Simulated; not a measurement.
(Al,Mg,Zr)N: Al6MgZrN8

A 16-atom cell of (Al,Mg,Zr)N started in the wurtzite structure, site fractions Al 0.750, Mg 0.125, Zr 0.125, short-range order -0.18 in the first shell of the mixed sites (0 is random, a negative value favours unlike neighbours), space group Cm at the end.

Levels used, each named beside its values: PBE (plane waves to 420 eV, PAW); HSE06 (plane waves to 420 eV, PAW). Geometries and values that name no level are of the first. Scalar-relativistic, without spin–orbit coupling; PBE gaps are too small against experiment. Its k-point mesh 5×5×4, Fermi–Dirac width 0.01 eV. HSE06 ran on meshes of its own (3×3×3); its edges and gaps are taken over the mesh and over extra points off it, mostly where PBE has its edges.

- volume per atom: 11.50 Å³
- Al–N bonds: 1.925 Å on average, from 1.864 to 2.001 (24)
- N–Zr bonds: 2.235 Å on average, from 2.038 to 2.938 (5)
- Mg–N bonds: 2.061 Å on average, from 2.046 to 2.080 (4)
- check of the structure type: not passed: over a tenth of the atoms count other neighbours than the ideal type within 1.2 times their shortest bond (scaled by covalent radii), so no mixing enthalpy is given
- PBE gap over the mesh and listed points off it: 3.23 eV
- HSE06 gap (3×3×3 mesh): 4.50 eV

```xyz
16
Lattice="-3.2305 -0.0001 -5.0779 3.2305 -0.0001 -5.0779 3.2305 -5.6083 0.0001" Properties=species:S:1:pos:R:3 pbc="T T T"
Zr     0.0000    -1.8790    -7.7229
Al     0.0000    -1.8715    -2.4868
Al     1.6233    -4.6694    -7.5905
Al     1.6072    -4.6694    -2.5126
Al    -1.5774    -0.8842    -5.1105
Al     1.5774    -0.8843    -5.1105
Mg     0.0000    -3.7591    -5.0431
Al     3.2305    -3.8156    -5.1788
N      0.0000    -1.7814    -5.6875
N      3.2305    -1.8554    -5.5827
N      1.6726    -4.7284    -5.7133
N      4.7885    -4.7285    -5.7133
N      1.5028    -0.8789    -3.1719
N      1.7277    -0.8790    -8.2498
N      3.2305    -3.8712    -3.1986
N      3.2305    -3.7123    -8.0485
```
